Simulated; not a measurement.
The reference is TiPbO₃ in the cubic perovskite structure (space group Pm-3m, No. 221; a = 3.9350 Å).

Level of theory: r2SCAN, no spin-orbit coupling.

One change was made to it. Results:

The band gap shrinks by 0.22 eV, from 1.92 eV to 1.70 eV; the shortest interatomic distance decreases by 0.077 Å, from 1.968 Å to 1.891 Å.

Problem. What was done to the base?
A. 18 GPa
B. −2 GPa
C. 30 GPa

Solution. C, 30 GPa. For comparison, the band gap in the other runs: −2 GPa gives 1.93 eV; 18 GPa gives 1.79 eV.

Spin-orbit coupling is missing from the scalar runs, and it is large for Pb. Each relaxation kept the symmetry of its starting cell; stability was not tested. The cell may lie outside the range where this phase exists. No spin polarisation for TiPbO3.
